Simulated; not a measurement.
Given:

End structure of a constructed model of the (111) surface of silicon, (√3x√3)R30° Ga adatom at T4 (bottom of the slab: 3 F on 3 bottom sites):

```
CELL_PARAMETERS angstrom
      5.80181     3.34968     0.00000
     -5.80181     3.34968     0.00000
      0.00000     0.00000    30.00000
ATOMIC_POSITIONS crystal
  Si 0.00000 0.00000 0.32959
  Si 0.33333 0.66667 0.32959
  Si 0.66667 0.33333 0.32959
  Si 0.00000 0.66667 0.35591
  Si 0.33333 0.33333 0.35591
  Si 0.66667 0.00000 0.35591
  Si 0.00000 0.66861 0.43474
  Si 0.33139 0.33139 0.43474
  Si 0.66861 0.00000 0.43474
  Si 0.00000 0.33700 0.46103
  Si 0.33700 0.00000 0.46103
  Si 0.66300 0.66300 0.46103
  Si 0.00000 0.34168 0.54005
  Si 0.34168 0.00000 0.54005
  Si 0.65832 0.65832 0.54005
  Si 0.00000 0.00000 0.55810
  Si 0.33333 0.66667 0.56972
  Si 0.66667 0.33333 0.56972
  Si 0.00000 0.00000 0.63447
  Si 0.33333 0.66667 0.65055
  Si 0.66667 0.33333 0.65055
  Si 0.00000 0.68739 0.67202
  Si 0.31261 0.31261 0.67202
  Si 0.68739 0.00000 0.67202
  F  0.00000 0.00000 0.27561
  F  0.33333 0.66667 0.27564
  F  0.66667 0.33333 0.27564
  Ga 0.00000 0.00000 0.72170
```

Slab: 28 atoms, 13.6 Å thick at the start with caps and adatoms (thin: gaps and levels are the slab's own); k 3x3x1, smearing 0.025 eV, dipole-corrected; single point; on the structure that PBE left under its start's symmetry; no spin, no spin-orbit, no U. In PBE it is, or lies within 0.01 eV a 1x1 cell of, the lowest of the 2 structures of its composition computed so far; subsurface sites and larger cells were not tried.

Question: What is the computed gap of the slab on its k-mesh (HSE06, at the PBE geometry run with an electronic-structure code)?

Answer: 0.97 eV

Question: Predict the highest filled level below the top vacuum level from HSE06, at the PBE geometry.

Answer: 4.63 eV
